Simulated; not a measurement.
Consider MnTlF3 (cubic perovskite, space group Pm-3m, No. 221, within 0.01 Å; ferromagnetic; a cell from a computed database, its experimental status unchecked).

```
CELL_PARAMETERS angstrom
      3.00380     1.73424     2.45269
     -3.00380     1.73424     2.45269
      0.00000    -3.46848     2.45269
ATOMIC_POSITIONS crystal
  Mn 0.51209 0.51209 0.51209
  Tl 0.01184 0.01184 0.01184
  F  0.51227 0.01214 0.51227
  F  0.01214 0.51227 0.51227
  F  0.51227 0.51227 0.01214
```

Level of theory: PBEsol+U (U_eff on d states: Mn 3.90 eV) (PAW, without spin-orbit coupling).

Each order is relaxed in cell and atoms; arrows give the starting signs on the magnetic atoms.

One change was made to it. Results:

```csv
quantity,base,after
energy relative to the base (σ→0),0 meV/atom,-3 meV/atom
"gap character (in this cell's own zone, which can be folded)",–,"indirect, R → M"
volume per atom,15.33 Å³,15.29 Å³
band gap,2.32 eV,2.64 eV
magnetic state,ferromagnetic,antiferromagnetic (moments cancel)
```

Question: Which change produced these results?
A. ↑↓ start, q = (1/2, 1/2, 1/2), 10 atoms
B. ↑↓ start, q = (0, 0, 1/2), 10 atoms
C. ↑↓ start, q = (0, 1/2, 1/2), 10 atoms

Answer: C, ↑↓ start, q = (0, 1/2, 1/2), 10 atoms. For comparison, the band gap in the other runs: ↑↓ start, q = (1/2, 1/2, 1/2), 10 atoms gives 3.42 eV; ↑↓ start, q = (0, 0, 1/2), 10 atoms gives 2.30 eV.

Other magnetic orders, which the real material may have, were not ruled out. With Tl present, leaving out spin-orbit coupling can change the band edges. No phonon test of stability was made. The base started in Cm and relaxed to Pm-3m (within 0.01 Å) at this level. A gap here joins edges of opposite spin (a spin-flip gap). The U values are a database's picks, fitted on other projectors than the ortho-atomic ones used here. k-point labels follow each cell's own Brillouin zone.
